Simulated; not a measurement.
Model: Si(100) 2x1 dimer surface, one row of 4 dimers, 5 layers, bottom layer H-capped and fixed, every top atom capped by H; cell 7.7 x 15.3 Å; two neighbouring H replaced by OH; about 5 Å thick over the host's atoms, 24 atoms held; the lower dihydride is canted and the layers over it are shifted sideways by a few tenths of an Å, alike in all states. Computed with PBE-D3(BJ) (plane waves to 420 eV, PAW). Sampling: 2x1x1 k points. The slab states were run without spin polarisation. Slab thickness, cell and mesh are as stated and are not converged limits. Energies are static: no zero-point or thermal part. Each state was relaxed from one prepared geometry.

One ZrCl4 a cell is brought to Si(100)-2x1:H with two OH. Relaxed result near the molecule:

```
atom    x (Å)   y (Å)   z (Å)
------  -----  ------  ------
H(30)   8.819   4.439   9.009
H(31)   4.587   4.422   9.018
H(60)   8.814  12.173   9.022
H(61)   4.563  12.202   9.022
O(62)   4.247   8.293   9.227
H(63)   3.315   8.247   9.594
O(64)   9.261   8.233   9.222
H(65)   8.600   7.618   9.601
Zr(a0)  5.849   8.386  10.818
Cl(a1)  3.962   8.387  12.232
Cl(a2)  6.565  10.382   9.793
Cl(a3)  6.680   6.450   9.643
Cl(a4)  7.500   8.264  12.496
```

**Question.** What is the adsorption energy against the free ZrCl4 and the slab before, and how much of it is dispersion?

**Answer.** -1.16 eV (negative: bound); the D3 term gives -0.78 eV of it. Bonds to the surface: O(62)-Zr(a0) 2.26 Å.
